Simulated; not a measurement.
Start from TiO$_{2}$ in the rutile structure (space group P4_2/mnm, No. 136; a = 4.6434 Å, c = 2.9638 Å).

Structures relaxed with PBE (PAW, scalar-relativistic without spin-orbit coupling).

Base:

Simulated powder pattern, Cu Kα, λ = 1.54184 Å (kinematic, ideal powder, no thermal factors, no anomalous dispersion; the 8 strongest lines at most, above 2 %, up to 2θ = 90°):

```tsv
2θ (°)	I/Imax (%)	hkl
27.16	100	(110)
35.95	45	(101)
41.02	19	(111)
53.91	59	(211)
56.01	18	(220)
63.34	8.6	(310)
68.37	22	(301)
69.61	10	(112)
```

The change: hydrostatic tension (pressure −2 GPa).

### Question
Predict the new powder pattern.

### Answer

Simulated powder pattern, Cu Kα, λ = 1.54184 Å (kinematic, ideal powder, no thermal factors, no anomalous dispersion; the 8 strongest lines at most, above 2 %, up to 2θ = 90°):

| 2θ (°) | I/Imax (%) | hkl |
|---|---|---|
| 27.04 | 100 | (110) |
| 35.86 | 45 | (101) |
| 40.90 | 19 | (111) |
| 53.71 | 59 | (211) |
| 55.76 | 18 | (220) |
| 63.04 | 8.5 | (310) |
| 68.09 | 22 | (301) |
| 69.44 | 10 | (112) |

The indices refer to the base's conventional cell; one index is shown for lines that coincide.

Load acts through the strain it causes; cell and atoms are relaxed under it. No phonon test of stability was made. The final runs are not spin-polarised.
